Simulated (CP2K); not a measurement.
Input and output of a self-consistent single point for ZnS (P6_3mc, 16 atoms in the cell) (CP2K).

Computed with PBE, GPW, DZVP-MOLOPT-SR-GTH basis, GTH-PBE potentials (GTH_POTENTIALS) run with CP2K.

```xyz
16
Lattice="3.7330 0.0000 0.0000 -1.8665 3.2329 0.0000 0.0000 0.0000 24.3981" Properties=species:S:1:pos:R:3 pbc="T T T"
Zn     0.0000     2.1552    18.2964
Zn     1.8665     1.0776     6.0973
Zn     0.0000     2.1552     3.0446
Zn     1.8665     1.0776    15.2437
Zn     0.0000     0.0000     0.0010
Zn     0.0000     0.0000    12.2000
Zn     1.8665     1.0776    21.3562
Zn     0.0000     2.1552     9.1571
S      0.0000     0.0000    14.4854
S      0.0000     0.0000     2.2863
S      1.8665     1.0776    23.6415
S      0.0000     2.1552    11.4425
S      0.0000     2.1552     5.3310
S      1.8665     1.0776    17.5300
S      1.8665     1.0776     8.3912
S      0.0000     2.1552    20.5903
```

Reference input (self-consistent single point, DFT PBE, GPW, DZVP-MOLOPT-SR-GTH basis, GTH-PBE potentials (GTH_POTENTIALS)): CUTOFF = 600 Ry; REL_CUTOFF = 50 Ry; KPOINTS/SCHEME = MONKHORST-PACK 8 8 2; GAMMA_CENTERED = T; XC_FUNCTIONAL = PBE; Zn/BASIS_SET = DZVP-MOLOPT-SR-GTH-q12; Zn/POTENTIAL = GTH-PBE-q12; S/BASIS_SET = DZVP-MOLOPT-SR-GTH-q6; S/POTENTIAL = GTH-PBE-q6; METHOD = GPW; EPS_DEFAULT = 1e-10; NGRIDS = 5. This run's input differs from it in these lines:

```diff
@@ -35,4 +35,3 @@
     &KPOINTS
-      SCHEME MONKHORST-PACK 8 8 2
-      GAMMA_CENTERED T
+      SCHEME MACDONALD 5 5 1 0.1 0.1 0.5
     &END KPOINTS
```

Log, with long lists cut:

```
 SCF WAVEFUNCTION OPTIMIZATION

  Step     Update method      Time    Convergence         Total energy    Change
     1 NoMix/Diag. 0.30E+00      -     1.63674426      -567.2816207215 -5.67E+02
     2 Broy./Diag. 0.30E+00      -     0.07625753      -565.9828964393  1.30E+00
     3 Broy./Diag. 0.30E+00      -     0.04474183      -565.8866830942  9.62E-02
     4 Broy./Diag. 0.30E+00      -     0.01483902      -566.2847094892 -3.98E-01
     5 Broy./Diag. 0.30E+00      -     0.00414819      -566.5392268079 -2.55E-01
     6 Broy./Diag. 0.30E+00      -     0.00179439      -566.4250903473  1.14E-01
     7 Broy./Diag. 0.30E+00      -     0.00005920      -566.3675522027  5.75E-02
     8 Broy./Diag. 0.30E+00      -     0.00015103      -566.3652045807  2.35E-03
     9 Broy./Diag. 0.30E+00      -     0.00001146      -566.3666579639 -1.45E-03
    10 Broy./Diag. 0.30E+00      -     0.00000556      -566.3670088145 -3.51E-04
    11 Broy./Diag. 0.30E+00      -     0.00000056      -566.3670536514 -4.48E-05
  *** SCF run converged in    11 steps ***

  Overlap energy of the core charge distribution:               0.00000003288027
  Self energy of the core charge distribution:               -830.63878182829330
  Core Hamiltonian energy:                                    247.75508504887989
  Hartree energy:                                             107.09593450508999
  Exchange-correlation energy:                                -90.57929140997031

  Total energy:                                              -566.36705365141347

 ENERGY| Total FORCE_EVAL ( QS ) energy [hartree]           -566.367052619647438

 FORCES| Atomic forces [hartree/bohr]
 FORCES|   Atom     x               y               z               |f|
 FORCES|      1  6.06214148E-05 -3.51359526E-05  2.59620348E-04   2.68909308E-04
   [... lines left out ...]

 STRESS| Analytical stress tensor [bar]
 STRESS|                        x                   y                   z
 STRESS|      x        8.24137608684E+04   9.08468868808E+02  -1.65479205518E-07
 STRESS|      y        9.08468868808E+02   8.34636303314E+04   3.12599715947E-07
 STRESS|      z       -1.65479205518E-07   3.12599715947E-07   8.35251351496E+04
 STRESS| 1/3 Trace                                             8.31341754498E+04
```

The run converged in 11 iterations. Against the reference run the free energy drops by 1.2 meV/atom, the pressure moves little (8.33 to 8.31 GPa), the largest force moves little (0.055 to 0.053 eV/Å) and the gap on the mesh goes from 2.423 to 3.358 eV.

The starting cell comes from a database of computed structures (which also holds hypothetical and non-ambient phases and stackings), without a prior relaxation at this level. Its lattice was rescaled by a random factor within 2.5 % of one. Values carry the incompleteness of an atom-centred basis. Another mesh or the band path of this cell gives a smaller gap, so this value is not converged in the mesh.

Cost on one core of a shared machine: roughly 2 min.
